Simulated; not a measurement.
PbS: pressure series

Take PbS in the rock salt structure (space group Fm-3m, No. 225; a = 5.903 Å) as the base.

Cell and atoms are relaxed at each pressure.

Level of theory: PBEsol (PAW; 420 eV plane waves; spin-orbit coupling left out).

| variant | shortest interatomic distance | density | band gap |
|---|---|---|---|
| base | 2.951 Å | 7.73 g/cm³ | 0.19 eV |
| pressure −2 GPa | 2.987 Å | 7.45 g/cm³ | 0.33 eV |
| pressure −1 GPa | 2.969 Å | 7.59 g/cm³ | 0.26 eV |
| pressure 0.3 GPa | 2.946 Å | 7.77 g/cm³ | 0.17 eV |
| pressure 0.7 GPa | 2.940 Å | 7.82 g/cm³ | 0.15 eV |
| pressure 1.5 GPa | 2.928 Å | 7.91 g/cm³ | 0.10 eV |
| pressure 3 GPa | ? | ? | zero |
| pressure 10 GPa | 2.828 Å | 8.78 g/cm³ | zero |

Problem. Complete the table.

Solution. 
- pressure 3 GPa, shortest interatomic distance: 2.907 Å
- pressure 3 GPa, density: 8.09 g/cm³

Spin-orbit coupling, missing from the scalar runs, can matter with Pb. Load acts through the strain it causes; cell and atoms are relaxed under it. No phonon test of stability was made. No other phases were tried under pressure. All final runs are without spin polarisation. Gaps under 0.05 eV, about the width of the smearing, are given as zero. A zero or small gap of PbS can be the functional's error rather than a property of the material.
